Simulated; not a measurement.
# A computed series for NbN: pressure series

Consider NbN in the rock salt structure (space group Fm-3m, No. 225; a = 4.412 Å).

Cell and atoms are relaxed at each pressure.

The values are results of r2SCAN (PAW, no spin-orbit coupling), earlier PAW set, not measurements.

```csv
pressure (GPa),volume per atom (Å³/atom)
-2,10.800
0,10.732
1.8,10.673
4.2,10.598
9,10.453
18,10.209
30,?
45,9.616
60,9.350
```

Task: Fit the third-order Birch–Murnaghan form P(V) = (3B₀/2)[(V₀/V)^(7/3) − (V₀/V)^(5/3)]·[1 + (3/4)(B₀′ − 4)((V₀/V)^(2/3) − 1)] (squares taken in P) to the rows shown and predict the withheld row.

Result: Least squares on the printed values gives V₀ = 10.732 Å³/atom, B₀ = 323 GPa, B₀′ = 4.3; this predicts 9.923 Å³/atom, and the run gives 9.923 Å³/atom, in agreement.

Measured bulk modulus of NbN: 292 GPa (temperature not stated; as listed in arXiv:1102.4063); the computed value is for a static lattice, so the two differ by thermal effects too.

Load acts through the strain it causes; cell and atoms are relaxed under it. Stability against distortions was not tested. No other phases were tried under pressure. The final runs are not spin-polarised.
